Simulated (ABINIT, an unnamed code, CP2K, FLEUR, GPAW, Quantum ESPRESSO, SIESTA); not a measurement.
**KMnF₃ (Pm-3m, 5 atoms in the cell) computed with different codes at matched settings**

Self-consistent single point, at a second geometry (lattice scaled by 0.98). First geometry:

```
CELL_PARAMETERS angstrom
      4.18268     0.00000     0.00000
      0.00000     4.18268     0.00000
      0.00000     0.00000     4.18268
ATOMIC_POSITIONS crystal
  K  0.50000 0.50000 0.50000
  Mn 0.00000 0.00000 0.00000
  F  0.50000 0.00000 0.00000
  F  0.00000 0.50000 0.00000
  F  0.00000 0.00000 0.50000
```
Moments meant for the start (each program seeds them in its own way; μB, in the order of the atoms K Mn F F F): 0.0 4.0 0.0 0.0 0.0.

Shared settings, as the unnamed code writes them: kpoints.mp_grid.grid = 4 4 4; scf.occupations.method = fermi_dirac; scf.occupations.width = 0.02 eV. Potentials and cutoffs stand in the table.

```tsv
code	model	ΔF from the first geometry (meV/atom)	pressure (GPa)	gap on the mesh (eV)	size of the net moment (μB/atom)	cutoff
GPAW	LDA (Perdew-Wang 92), GPAW PAW datasets LDA (gpaw-data 1.0.1)	-6.2	–	0.566	1.00	900 eV
ABINIT	LDA (PW92), norm-conserving pseudopotentials (PseudoDojo nc-sr-04 LDA standard)	-13.6	-0.27	0.859	1.00	48 Ha
CP2K	LDA (Pade form), GPW, DZVP-MOLOPT-SR-GTH basis, GTH-PADE potentials (GTH_POTENTIALS)	-11.0	0.33	0.904	1.00	grid 600 Ry
Quantum ESPRESSO	LDA (PW92), PseudoDojo standard norm-conserving (LDA) pseudopotentials	-13.6	-0.26	0.859	1.00	100 Ry
SIESTA	LDA PW92, numerical atomic orbitals DZP, PseudoDojo LDA standard norm-conserving potentials (rewritten from UPF to PSML)	-16.8	-0.70	0.850	1.00	grid 350 Ry
unnamed code	LDA (PW92), PAW files made with PBE	-12.3	-0.47	0.753	1.00	420 eV
FLEUR	LDA (Vosko-Wilk-Nusair), all-electron FLAPW (FLEUR), scalar-relativistic valence	-14.5	–	0.804	1.00	Kmax 4.6 1/bohr
```

For the unnamed code (by 0.5 GPa) the energy change implies a higher mean pressure, against the two pressures, than for the other programs: a sign of finite-basis (Pulay) stress.

A dash marks a value that a program does not give, or that is left out as unsure.

Gaps are read on the mesh.

On the unnamed code's run: with one magnetic atom in the cell only a parallel order is possible.

The spread over the programs that give each value: ΔF from the first geometry within 10.6 meV/atom; pressure within 1.03 GPa; gap on the mesh within 0.338 eV; size of the net moment within 0.00 μB/atom.

CP2K and SIESTA use small atom-centred bases, whose incompleteness enters pressures, forces and empty levels differently from a plane-wave cutoff. FLEUR treats all electrons, but the usual bases taken here (sphere radii, linearisation, local orbitals, empty states) were not tested for convergence, so the values are no reference for the others. The unnamed code's pressure is given at a fixed set of plane waves, as the other plane-wave codes print theirs; with its correction for the finite basis it is 0.04 GPa (the shift of 0.51 GPa shows how far the cutoff is from converged). The pressure of GPAW is left out: its cutoff lies under the one at which its stress was checked. In the gap, GPAW (by 0.240) lies more than 0.12 eV from the median of the plane-wave programs. Its ΔF (-6.2 meV/atom) also stands apart from those of all the other programs (-11.0 to -16.8) and widens the spread given above. Its cutoff and datasets were not tested for this energy change, so the value should not be read as what LDA gives.

The starting cell comes from a database of computed structures (which also holds hypothetical and non-ambient phases and stackings), without a prior relaxation at this level. For this run, on top of that: lattice scaled by 0.98.

Left out of this page: Elk (failed or unconverged).

Keys are those of the unnamed code.
